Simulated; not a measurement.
Starting geometry of a relaxation of a model of amorphous Si64, as a machine-learned potential (CHGNet) and a short ab initio anneal left it, thermal displacements included (the thermostat lags, so the frame can be far hotter than the set 300 K). It is a model cell: composition and starting density were chosen by hand, and all elements were melted together.

```
CELL_PARAMETERS angstrom
     10.93291     0.00000     0.00000
      0.00000    10.93291     0.00000
      0.00000     0.00000    10.93291
ATOMIC_POSITIONS crystal
  Si 0.07645 0.32034 0.76125
  Si 0.18455 0.16828 0.46041
  Si 0.71416 0.73923 0.52312
  Si 0.96369 0.77417 0.04286
  Si 0.75933 0.50069 0.80508
  Si 0.15897 0.07890 0.97163
  Si 0.56589 0.79162 0.83299
  Si 0.67537 0.35927 0.97486
  Si 0.38302 0.32383 0.02566
  Si 0.40549 0.66604 0.71366
  Si 0.13094 0.74213 0.20247
  Si 0.82285 0.62844 0.35134
  Si 0.93905 0.29144 0.49013
  Si 0.12380 0.53697 0.82585
  Si 0.97771 0.99201 0.07056
  Si 0.63067 0.95485 0.57279
  Si 0.42324 0.36393 0.43449
  Si 0.30659 0.82365 0.34973
  Si 0.97545 0.38682 0.14796
  Si 0.77421 0.43314 0.42513
  Si 0.75881 0.03471 0.08962
  Si 0.47506 0.73629 0.51225
  Si 0.01793 0.26215 0.97640
  Si 0.23894 0.86235 0.98022
  Si 0.18163 0.69400 0.67565
  Si 0.82557 0.19962 0.95039
  Si 0.13377 0.52872 0.20879
  Si 0.22715 0.02891 0.61811
  Si 0.13490 0.35461 0.54185
  Si 0.26949 0.00229 0.14734
  Si 0.54410 0.96179 0.07183
  Si 0.67641 0.53468 0.60408
  Si 0.83324 0.49200 0.06389
  Si 0.09231 0.03688 0.28884
  Si 0.52253 0.47322 0.08613
  Si 0.95329 0.22226 0.27675
  Si 0.79321 0.69093 0.14520
  Si 0.00130 0.91143 0.45634
  Si 0.41794 0.14981 0.15839
  Si 0.68844 0.32616 0.22295
  Si 0.90259 0.14340 0.63335
  Si 0.22193 0.64781 0.47330
  Si 0.26480 0.49876 0.00611
  Si 0.93472 0.59895 0.90544
  Si 0.38332 0.95225 0.50499
  Si 0.86065 0.30380 0.76993
  Si 0.48221 0.79965 0.20582
  Si 0.47031 0.46464 0.63940
  Si 0.57459 0.46737 0.31810
  Si 0.76179 0.11993 0.29541
  Si 0.80706 0.01126 0.47557
  Si 0.44800 0.95486 0.88825
  Si 0.01524 0.70914 0.38699
  Si 0.36142 0.68603 0.05018
  Si 0.46601 0.29582 0.80085
  Si 0.25524 0.18942 0.78627
  Si 0.59311 0.08817 0.79231
  Si 0.38536 0.15326 0.36937
  Si 0.97325 0.01599 0.80912
  Si 0.08090 0.88231 0.65858
  Si 0.60846 0.66049 0.01021
  Si 0.74964 0.92482 0.77476
  Si 0.60487 0.66506 0.33945
  Si 0.23755 0.46788 0.37995
```

Computed with PBE, scalar-relativistic without spin-orbit coupling (plane waves to 420 eV, PAW). Sampling: one k-point at (1/4, 1/4, 1/4); Fermi-Dirac width 0.05 eV; no spin polarisation. The cell is held.

Neighbours within Si-Si 2.70 Å count as bonded.

Question: What does the relaxation do?

Answer: The energy falls by 128 meV/atom in 35 steps, and the largest force component goes from 2.40 to 0.019 eV/Å. The run converged. Stress components of up to 0.8 GPa stay. Mean coordination at one set of cut-offs (metal atoms count anions alone where O, N, F or Cl are present): Si 4.00 to 4.09. A later run seeded with moments lost them.

Question: Which 12 atoms move most, and how (Å, apart from the cell's own change and a common shift)?

Answer: 
| atom | dx | dy | dz |
|---|---|---|---|
| Si16 | 0.59 | -0.77 | 0.41 |
| Si6 | -0.79 | -0.11 | -0.62 |
| Si26 | -0.88 | -0.06 | 0.47 |
| Si63 | -0.81 | 0.25 | 0.49 |
| Si22 | 0.15 | 0.84 | 0.48 |
| Si7 | -0.54 | -0.46 | 0.55 |
| Si1 | 0.58 | 0.36 | -0.48 |
| Si23 | -0.68 | -0.24 | -0.20 |
| Si46 | 0.65 | 0.22 | -0.04 |
| Si27 | 0.41 | -0.43 | -0.34 |
| Si61 | -0.15 | 0.07 | 0.61 |
| Si8 | 0.36 | 0.51 | -0.05 |
